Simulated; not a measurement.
## CsSnI3, pressure series

Start from CsSnI3 in the cubic perovskite structure (space group Pm-3m, No. 221; a = 6.271 Å).

Cell and atoms are relaxed at each pressure.

All numbers come from PBE (PAW, scalar-relativistic without spin-orbit coupling).

Notes on the quantities. enthalpy: H = E + PV relative to the base's energy.

```json
[
 {"change": "base", "density": "4.26 g/cm³", "shortest interatomic distance": "3.136 Å", "enthalpy": "–", "band gap": "0.45 eV"},
 {"change": "pressure −2 GPa", "density": "3.42 g/cm³", "shortest interatomic distance": "3.373 Å", "enthalpy": "-0.68 eV/atom", "band gap": "1.15 eV"},
 {"change": "pressure −1 GPa", "density": "(withheld)", "shortest interatomic distance": "3.226 Å", "enthalpy": "-0.32 eV/atom", "band gap": "0.78 eV"},
 {"change": "pressure 3 GPa", "density": "4.87 g/cm³", "shortest interatomic distance": "2.998 Å", "enthalpy": "+0.86 eV/atom", "band gap": "zero"},
 {"change": "pressure 7 GPa", "density": "5.45 g/cm³", "shortest interatomic distance": "2.888 Å", "enthalpy": "+1.88 eV/atom", "band gap": "zero"},
 {"change": "pressure 15 GPa", "density": "6.27 g/cm³", "shortest interatomic distance": "(withheld)", "enthalpy": "+3.66 eV/atom", "band gap": "zero"},
 {"change": "pressure 30 GPa", "density": "7.31 g/cm³", "shortest interatomic distance": "2.618 Å", "enthalpy": "+6.55 eV/atom", "band gap": "zero"},
 {"change": "pressure 50 GPa", "density": "(withheld)", "shortest interatomic distance": "2.511 Å", "enthalpy": "+9.90 eV/atom", "band gap": "zero"},
 {"change": "pressure 75 GPa", "density": "9.24 g/cm³", "shortest interatomic distance": "2.422 Å", "enthalpy": "+13.63 eV/atom", "band gap": "zero"},
 {"change": "pressure 100 GPa", "density": "10.03 g/cm³", "shortest interatomic distance": "(withheld)", "enthalpy": "+17.03 eV/atom", "band gap": "zero"}
]
```

Q: What belongs in the blanks?

A: 
- pressure −1 GPa, density: 3.91 g/cm³
- pressure 15 GPa, shortest interatomic distance: 2.756 Å
- pressure 50 GPa, density: 8.29 g/cm³
- pressure 100 GPa, shortest interatomic distance: 2.356 Å

A case with no gap was solved on a k-mesh chosen for an insulator, which is coarse for it. With I present, leaving out spin-orbit coupling can change the band edges. Load acts through the strain it causes; cell and atoms are relaxed under it. Stability against distortions was not tested. Competing high-pressure phases were not computed. The final runs are not spin-polarised. Many cubic perovskites are stable only at high temperature; tilts and polar distortions were not tested. The zero or small gap of CsSnI3 under pressure 3 GPa, CsSnI3 under pressure 7 GPa, CsSnI3 under pressure 15 GPa and CsSnI3 under pressure 30 GPa can change with the level of theory.
